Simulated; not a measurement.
## HfO2: uniaxial strain ε_zz = −1.43 %

Consider HfO2 in the fluorite structure (space group Fm-3m, No. 225; a = 5.0585 Å). Axes: x, y, z lie along the cube axes.

Now apply this change: the cell is compressed by 1.43 % along z with no lateral relaxation, atoms relaxed at fixed cell.

All numbers come from plane-wave PAW DFT at the r2SCAN level (unnamed code 500 eV), no spin-orbit coupling. Γ-centred 11×11×11 mesh, Fermi–Dirac width 0.05 eV.

| quantity | base | changed | shift |
|---|---|---|---|
| space group | Fm-3m (No. 225) | I4/mmm (No. 139) | – |
| shortest interatomic distance | 2.190 Å | 2.180 Å | -0.010 Å |
| energy relative to the base (free energy F) | 0 meV/atom | +4.2 meV/atom | +4.2 meV/atom |
| pressure (mean of the normal stresses, compression positive) | 0.00 GPa | 4.03 GPa | +4.03 GPa |
| band gap | 4.30 eV | 4.23 eV | -0.077 eV |
| gap character | – | valence maximum at M, conduction minimum at X (the direct gap at M is 4.23 eV too, to this rounding) | – |
| electron mass | 1.1 mₑ along k, 0.76 mₑ across (at X) | 1.2 mₑ along k, 0.74 mₑ across (at X) | – |
| hole mass | 0.28 mₑ along k, 2.9 mₑ across (at X) | 0.28 mₑ along k, 2.7 mₑ across (at M) | – |
| stress (xx, yy, zz, yz, xz, xy; compression positive) | – | (1.63, 1.63, 8.84, 0.00, 0.00, 0.00) GPa | – |

Final structure:

```yaml
crystal:
  lattice:
    - [0.00000, 2.52923, 2.49307]
    - [2.52923, 0.00000, 2.49307]
    - [2.52923, 2.52923, 0.00000]
  atoms:
    - { symbol: Hf, position: [0.00000, 0.00000, 0.00000] }
    - { symbol: O, position: [0.25000, 0.25000, 0.25000] }
    - { symbol: O, position: [0.75000, 0.75000, 0.75000] }
```

With Hf present, leaving out spin-orbit coupling can change the band edges. Masses are band curvatures over ±0.01 Å⁻¹ around the edge. Along k means along the line from Γ to the band edge. No phonon test of stability was made. This is not the structure that HfO2 has at room temperature and ambient pressure. k-point labels follow each cell's own Brillouin zone.
